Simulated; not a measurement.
Strongest site found for several adsorbates on bcc Mo (110).

Level of theory: PBE (plane waves to 420 eV, PAW).

Counted are starts at which the adsorbate stayed whole and on top. Thin slabs; no dispersion, zero-point or thermal terms; negative values mean more stable than the reference listed, so a metal atom with a positive value still binds to the surface, but less strongly than in its own bulk.

| adsorbate, area an adsorbate | reference | bonded to | E_ads (eV) | shortest bond to the host (Å) |
|---|---|---|---|---|
| SiH3, 28 Å² | SiH4(g) − ½ H2(g) | 3 Mo | ___ | 2.51 |
| W, 28 Å² | an atom of bcc W | 4 Mo | 1.74 | 2.42 |
| Cu, 28 Å² | an atom of fcc Cu | 4 Mo | 0.23 | 2.53 |
| Li, 28 Å² | an atom of bcc Li | 4 Mo | ___ | 2.81 |
| CH3, 28 Å² | CH4(g) − ½ H2(g) | 3 Mo | ___ | 2.29 |

**Question.** Some entries are withheld; supply them.

**Answer.** 
- SiH3, 28 Å², E_ads (eV): -2.07
- Li, 28 Å², E_ads (eV): -0.63
- CH3, 28 Å², E_ads (eV): 0.03
